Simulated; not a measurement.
Starting geometry of a relaxation of a model of amorphous Nb16O42Ti, as a machine-learned potential (CHGNet) left it. It is a model cell: composition and starting density were chosen by hand, and all elements were melted together.

```xyz
59
Lattice="9.5083 0.0000 0.0000 0.0000 9.5083 0.0000 0.0000 0.0000 9.5083" Properties=species:S:1:pos:R:3 pbc="T T T"
Nb     6.0850     1.1850     4.8670
Nb     6.9110     0.8799     8.6256
Nb     0.4205     6.6695     3.5496
Nb     3.7138     9.4325     0.8825
Nb     4.8335     3.4418     0.4506
Nb     3.2012     8.4576     4.5792
Nb     6.9685     5.0800     3.9757
Nb     9.3261     2.8376     4.5808
Nb     8.5886     5.1161     0.7281
Nb     1.4501     2.6628     1.8039
Nb     2.1395     3.8468     7.1761
Nb     7.4428     8.5035     2.1982
Nb     2.7718     7.2087     7.9689
Nb     8.4145     6.7053     6.9572
Nb     5.6758     7.1433     9.3590
Nb     0.9400     0.3485     7.2195
O      0.3901     3.5379     0.5401
O      9.4679     1.3347     5.6521
O      0.6757     7.8225     7.5103
O      4.7023     6.6251     7.8056
O      7.2566     5.5957     5.8281
O      1.7817     3.2870     3.7483
O      8.6039     5.3384     8.2719
O      4.9479     9.1021     4.9967
O      1.9940     5.4562     8.2392
O      3.6121     7.4496     0.3351
O      9.3135     8.2545     2.6332
O      7.6284     0.2848     0.8290
O      5.5167     8.2377     1.6002
O      5.3373     9.2371     8.8102
O      3.0641     7.2293     6.1003
O      3.8081     3.3949     8.4920
O      7.3447     2.9625     4.5493
O      7.4180     4.3771     1.9974
O      2.5640     9.1692     8.3927
O      3.2785     9.0714     2.7023
O      7.5431     6.9126     0.7218
O      0.5858     3.9293     6.1405
O      0.4623     5.9468     1.6048
O      8.8120     0.6325     8.0920
O      3.3567     3.5935     1.8814
O      7.1384     6.8398     3.4001
O      4.5871     2.1734     4.2014
O      9.0953     4.8892     3.9048
O      3.3471     4.0821     5.7689
O      4.7660     1.4863     1.1119
O      2.2609     6.8360     3.6944
O      2.0567     1.0936     1.0300
O      2.0938     0.1144     5.4584
O      7.1596     7.7692     7.7867
O      9.2647     7.2566     5.2349
O      5.3810     5.2675     0.4854
O      7.1683     0.2678     3.6383
O      5.0881     4.8640     3.7503
O      1.7140     2.0341     7.7051
O      9.4608     1.9852     2.8261
O      6.5403     2.6441     9.1205
O      6.5338     1.2046     6.6628
Ti     3.6597     3.6938     3.9436
```

All values below come from PBE, scalar-relativistic without spin-orbit coupling (plane waves to 420 eV, PAW). Sampling: the zone centre alone; Fermi-Dirac width 0.02 eV; no spin polarisation. The cell may change its volume, not its shape.

Bonds are counted up to Nb-Nb 3.12 Å, Nb-O 2.60 Å, Nb-Ti 3.12 Å, O-O 1.58 Å, O-Ti 2.49 Å, Ti-Ti 3.12 Å. Two cations that share two anions don't count as bonded, nor two that share one unless they lie closer than Nb-Nb 3.04 Å, Nb-Ti 3.04 Å, Ti-Ti 3.04 Å.

Task: What does the relaxation do?

Result: The energy falls by 13 meV/atom in 23 steps, and the largest force component goes from 0.80 to 0.022 eV/Å. Self-consistency was reached. The volume changes by +1.0 %, to 868.4 Å³ (the energy change holds a step of up to some meV/atom where a fresh plane-wave basis is taken at the new cell). Stress components of up to 1.5 GPa stay. Mean coordination at one set of cut-offs (metal atoms count anions alone where O, N, F or Cl are present): Nb 5.56 to 5.62, O 2.24 to 2.26, Ti 5.00 to 5.00.

Task: Which 6 atoms move most, and how (Å, apart from the cell's own change and a common shift)?

Result: 
| atom | dx | dy | dz |
|---|---|---|---|
| O34 | -0.26 | -0.38 | -0.90 |
| Nb15 | -0.29 | -0.26 | 0.49 |
| O52 | -0.37 | -0.04 | 0.49 |
| O50 | 0.30 | 0.41 | -0.26 |
| O57 | -0.19 | -0.39 | -0.21 |
| Nb2 | -0.03 | -0.33 | -0.17 |
